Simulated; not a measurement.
Cell and atoms of amorphous Sn₁₈O₃₆:

```
CELL_PARAMETERS angstrom
      9.23250     0.00000     0.00000
      0.00000     9.23250     0.00000
      0.00000     0.00000     9.23250
ATOMIC_POSITIONS crystal
  Sn 0.57945 0.88044 0.09935
  Sn 0.55864 0.07557 0.46110
  Sn 0.35742 0.74629 0.42676
  Sn 0.19836 0.92325 0.91934
  Sn 0.70693 0.72517 0.41872
  Sn 0.79040 0.48109 0.67856
  Sn 0.08226 0.58458 0.48565
  Sn 0.99413 0.83066 0.23032
  Sn 0.94341 0.23383 0.41137
  Sn 0.61890 0.81357 0.74200
  Sn 0.40573 0.36136 0.59070
  Sn 0.62975 0.27424 0.22528
  Sn 0.18640 0.01032 0.57397
  Sn 0.89232 0.43505 0.08736
  Sn 0.55999 0.48713 0.95689
  Sn 0.19721 0.57598 0.05834
  Sn 0.46280 0.12918 0.86171
  Sn 0.09240 0.29827 0.76112
  O  0.56593 0.71246 0.94304
  O  0.19380 0.23933 0.55945
  O  0.93357 0.73418 0.41703
  O  0.85889 0.24249 0.18104
  O  0.38433 0.48678 0.08788
  O  0.67887 0.48139 0.16090
  O  0.63763 0.98070 0.88868
  O  0.08341 0.06273 0.77730
  O  0.36208 0.97302 0.43846
  O  0.22486 0.71338 0.89863
  O  0.98570 0.63260 0.10083
  O  0.30032 0.52899 0.48734
  O  0.58505 0.05604 0.23467
  O  0.51819 0.71025 0.57243
  O  0.52920 0.17964 0.65520
  O  0.73982 0.51425 0.46631
  O  0.03091 0.51198 0.68365
  O  0.79571 0.70052 0.70758
  O  0.02511 0.42453 0.34118
  O  0.05243 0.95992 0.07462
  O  0.46145 0.27610 0.38610
  O  0.52050 0.74807 0.27921
  O  0.89720 0.27425 0.64402
  O  0.18071 0.78417 0.55931
  O  0.08154 0.38724 0.97396
  O  0.19731 0.70808 0.26505
  O  0.69285 0.92172 0.54085
  O  0.34653 0.96554 0.74647
  O  0.77207 0.82659 0.21059
  O  0.31689 0.30921 0.80403
  O  0.78090 0.44730 0.89797
  O  0.03336 0.03328 0.40651
  O  0.56048 0.26526 0.00447
  O  0.37883 0.99634 0.03138
  O  0.55833 0.46568 0.72842
  O  0.72785 0.21627 0.42293
```

Methods: PBE, scalar-relativistic without spin-orbit coupling; r2SCAN, scalar-relativistic without spin-orbit coupling. Neutral PBE cell, which sets geometry, pressure and energy: sampling: a 2×2×2 Γ-centred mesh; Fermi-Dirac width 0.02 eV; no spin polarisation.

It comes from a melt-quench run on a machine-learned potential (CHGNet), relaxed afterwards by DFT. O atoms were pushed apart during the dynamics, to hinder bonds among them. It is the lowest in DFT energy of 2 quenches. It is a model cell: composition and starting density were chosen by hand, and all elements were melted together. No dispersion term was used. A short ab initio anneal came between quench and relaxation. The quench was far faster than any real one, so the model tends to hold more defects than a real film. One small periodic cell is one sample of the glass; other quenches scatter about these values. The volume was held where the preparation left it.

### Question
Give the pressure, the energy against reference phases and the spacing of the highest filled and lowest empty levels.

### Answer

| Item | Result |
|---|---|
| Pressure on a 2×2×2 Γ-centred mesh | -0.69 GPa |
| Largest Cartesian force component and largest stress component on that mesh (the relaxation ran on the zone centre alone) | 0.08 eV/Å and 4.1 GPa |
| Energy relative to rutile SnO2 (lowest mix at this level among the phases computed, not always the ambient ones) | 0.240 eV/atom |
| Level gap on a 2×2×2 Γ-centred mesh (PBE) | 0.67 eV |
| Level gap at the zone centre (PBE) | 0.72 eV |
| Level gap at the zone centre (r2SCAN) | 1.16 eV |
| Distance between the nearest levels spread over more than a fifth of the atoms or a third of the atoms of their main element (six at least) (PBE, zone centre) | 0.98 eV |

### Question
At PBE and the zone centre, how localised are the states just below and above the Fermi level (participation number: the atoms over which a state spreads)?

### Answer
The highest filled state is spread over 7.4 atoms' worth, largest on O36, with weights by element (charge in smoothed Voronoi cells) O 0.97, Sn 0.03. The lowest empty state is spread over 48.4 atoms' worth, largest on O39, with weights by element (charge in smoothed Voronoi cells) O 0.64, Sn 0.36.

At PBE the levels at the filled edge of the gap are localised (band-tail or defect states), and the nearest spread-out levels lie 1.0 eV apart at the zone centre.

Cut-offs for bonds: Sn-Sn 3.06 Å, Sn-O 2.42 Å, O-O 1.58 Å. Two cations that share two anions don't count as bonded, nor two that share one unless they lie closer than Sn-Sn 2.97 Å.
